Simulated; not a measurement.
Start of a relaxation of Sc-slab on WS2 (a run towards one local minimum of the spacing) (WS2 trigonal-prismatic (1H); with S of the lower layer towards Sc of the upper; layers strained to one cell):

```yaml
crystal:
  lattice:
    - [5.47217, 0.00000, 0.00000]
    - [-2.73608, 4.73904, 0.00000]
    - [0.00000, 0.00000, 31.69000]
  atoms:
    - { symbol: S, position: [0.33333, 0.00000, 0.28400] }
    - { symbol: S, position: [0.66667, 0.66667, 0.28400] }
    - { symbol: S, position: [0.00000, 0.33333, 0.28400] }
    - { symbol: W, position: [0.33333, 0.33333, 0.33354] }
    - { symbol: W, position: [0.66667, 0.00000, 0.33354] }
    - { symbol: W, position: [0.00000, 0.66667, 0.33354] }
    - { symbol: S, position: [0.33333, 0.00000, 0.38309] }
    - { symbol: S, position: [0.66667, 0.66667, 0.38309] }
    - { symbol: S, position: [0.00000, 0.33333, 0.38309] }
    - { symbol: Sc, position: [0.00000, 0.66667, 0.47460] }
    - { symbol: Sc, position: [0.33333, 0.33333, 0.47460] }
    - { symbol: Sc, position: [0.66667, 0.00000, 0.47460] }
    - { symbol: Sc, position: [0.00000, 0.00000, 0.55506] }
    - { symbol: Sc, position: [0.33333, 0.66667, 0.55506] }
    - { symbol: Sc, position: [0.66667, 0.33333, 0.55506] }
    - { symbol: Sc, position: [0.00000, 0.66667, 0.63553] }
    - { symbol: Sc, position: [0.33333, 0.33333, 0.63553] }
    - { symbol: Sc, position: [0.66667, 0.00000, 0.63553] }
    - { symbol: Sc, position: [0.00000, 0.00000, 0.71600] }
    - { symbol: Sc, position: [0.33333, 0.66667, 0.71600] }
    - { symbol: Sc, position: [0.66667, 0.33333, 0.71600] }
```

Level of theory: PBE+D3(BJ) (plane waves to 420 eV, PAW). Spin–orbit coupling is left out. Its k-point mesh 9×9×1, Fermi–Dirac width 0.05 eV. A dipole correction is on.

Held fixed: the whole cell; x and y of atoms 16, 17, 18, 19, 20, 21 are held; free forces relaxed under 0.012 eV/Å.

What does it relax into, and how much energy is released?

The energy falls by 2.202 eV, and the end has space group P3m1, which the start had and the run cannot lower; the largest move of an atom within the cell is 0.607 Å (S8).

```yaml
crystal:
  lattice:
    - [5.47217, 0.00000, 0.00000]
    - [-2.73608, 4.73904, 0.00000]
    - [0.00000, 0.00000, 31.69000]
  atoms:
    - { symbol: S, position: [0.33333, 0.00000, 0.29990] }
    - { symbol: S, position: [0.66667, 0.66667, 0.29990] }
    - { symbol: S, position: [0.00000, 0.33333, 0.29990] }
    - { symbol: W, position: [0.33333, 0.33333, 0.34912] }
    - { symbol: W, position: [0.66667, 0.00000, 0.34912] }
    - { symbol: W, position: [0.00000, 0.66667, 0.34912] }
    - { symbol: S, position: [0.33333, 0.00000, 0.40226] }
    - { symbol: S, position: [0.66667, 0.66667, 0.40226] }
    - { symbol: S, position: [0.00000, 0.33333, 0.40226] }
    - { symbol: Sc, position: [0.00000, 0.66667, 0.45888] }
    - { symbol: Sc, position: [0.33333, 0.33333, 0.45888] }
    - { symbol: Sc, position: [0.66667, 0.00000, 0.45888] }
    - { symbol: Sc, position: [0.00000, 0.00000, 0.54192] }
    - { symbol: Sc, position: [0.33333, 0.66667, 0.54192] }
    - { symbol: Sc, position: [0.66667, 0.33333, 0.54192] }
    - { symbol: Sc, position: [0.00000, 0.66667, 0.62444] }
    - { symbol: Sc, position: [0.33333, 0.33333, 0.62444] }
    - { symbol: Sc, position: [0.66667, 0.00000, 0.62444] }
    - { symbol: Sc, position: [0.00000, 0.00000, 0.70532] }
    - { symbol: Sc, position: [0.33333, 0.66667, 0.70532] }
    - { symbol: Sc, position: [0.66667, 0.33333, 0.70532] }
```
